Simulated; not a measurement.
Starting structure for the (10-10) surface of wurtzite GaN in its 1x1 cell (cut with top plane Ga + N, bottom plane Ga + N), outermost plane spacing 0.93 Å in the ideal cut.

```yaml
crystal:
  lattice:
    - [3.21848, 0.00000, 0.00000]
    - [0.00000, 5.24310, 0.00000]
    - [0.00000, 0.00000, 25.50000]
  atoms:
    - { symbol: Ga, position: [0.50000, 0.99963, 0.31782] }
    - { symbol: N, position: [0.50000, 0.37637, 0.31782] }
    - { symbol: Ga, position: [0.00000, 0.49963, 0.35426] }
    - { symbol: N, position: [0.00000, 0.87637, 0.35426] }
    - { symbol: Ga, position: [0.00000, 0.99963, 0.42713] }
    - { symbol: N, position: [0.00000, 0.37637, 0.42713] }
    - { symbol: Ga, position: [0.50000, 0.49963, 0.46356] }
    - { symbol: N, position: [0.50000, 0.87637, 0.46356] }
    - { symbol: Ga, position: [0.50000, 0.99963, 0.53644] }
    - { symbol: N, position: [0.50000, 0.37637, 0.53644] }
    - { symbol: Ga, position: [0.00000, 0.49963, 0.57287] }
    - { symbol: N, position: [0.00000, 0.87637, 0.57287] }
    - { symbol: Ga, position: [0.00000, 0.99963, 0.64574] }
    - { symbol: N, position: [0.00000, 0.37637, 0.64574] }
    - { symbol: Ga, position: [0.50000, 0.49963, 0.68218] }
    - { symbol: N, position: [0.50000, 0.87637, 0.68218] }
```

Calculation: PBE (plane waves to 420 eV, PAW).

Model: 16-atom slab, Ga8N8, 9.3 Å thick at the start (thin: gaps and levels are the slab's own), 8x5x1 mesh, Fermi-Dirac 0.025 eV, dipole correction, all atoms relaxed; held to the start's symmetry, so lower structures may exist; no spin, no spin-orbit, no U.

Problem. Which atoms move most when this structure relaxes, how far, and what energy is gained?

Solution. the energy falls by 1.06 eV. Moves over a fifth of the largest (Å, atoms counted from 1):

```tsv
atom	Δx	Δy	Δz
Ga1	0.00	0.15	0.28
Ga15	0.00	0.15	-0.28
Ga3	0.00	-0.04	-0.11
Ga13	0.00	-0.04	0.11
```

Path of the relaxation:

```csv
step,E − E_final (eV)
1,1.064
2,0.283
3,0.040
4,0.005
5,0.000
6,0.000
```
